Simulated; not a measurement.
**What Ir interstitial (started 1.94 Å from the nearest host atom), symmetric start does to Ir**

Start from a 12-atom supercell of Ir in the fcc (Cu type) structure (space group Fm-3m, No. 225; a = 3.871 Å) at its relaxed geometry.

One thing is altered: one Ir atom is added in an open site, starting 1.94 Å from the nearest host atom, atoms relaxed at fixed cell.

Calculations: PBE, PAW, 420 eV (no SOC). Γ-centred 7×5×7 mesh, Fermi–Dirac width 0.05 eV.

```yaml
pressure: 73.4 GPa (base 0.0 GPa)
largest_displacement_of_a_host_atom_from_its_site_in_the_perfect_cell: 0.33 Å
final_site_of_the_added_atom: 6 Ir at 2.25 Å (octahedral)
```

Final structure:

```yaml
crystal:
  lattice:
    - [0.00000, 3.87085, 3.87085]
    - [3.87085, -3.87085, 3.87085]
    - [3.87085, 3.87085, 0.00000]
  atoms:
    - { symbol: Ir, position: [0.00000, 0.00000, 0.00000] }
    - { symbol: Ir, position: [0.00000, 0.00000, 0.50000] }
    - { symbol: Ir, position: [0.18758, 0.29471, 0.18758] }
    - { symbol: Ir, position: [0.18758, 0.29471, 0.62483] }
    - { symbol: Ir, position: [0.33333, 0.65276, 0.33333] }
    - { symbol: Ir, position: [0.37517, 0.70529, 0.81242] }
    - { symbol: Ir, position: [0.50000, 0.00000, 0.00000] }
    - { symbol: Ir, position: [0.50000, 0.00000, 0.50000] }
    - { symbol: Ir, position: [0.62483, 0.29471, 0.18758] }
    - { symbol: Ir, position: [0.66667, 0.34724, 0.66667] }
    - { symbol: Ir, position: [0.81242, 0.70529, 0.37517] }
    - { symbol: Ir, position: [0.81242, 0.70529, 0.81242] }
    - { symbol: Ir, position: [0.00000, 0.50000, 0.00000] }
```

In so small a cell the defect repeats every few ångströms: this is an ordered compound, not a dilute defect. The defect started on the symmetric site and kept its symmetry, so it may sit on a saddle. The final runs are not spin-polarised. The defect cell is not spin-polarised.
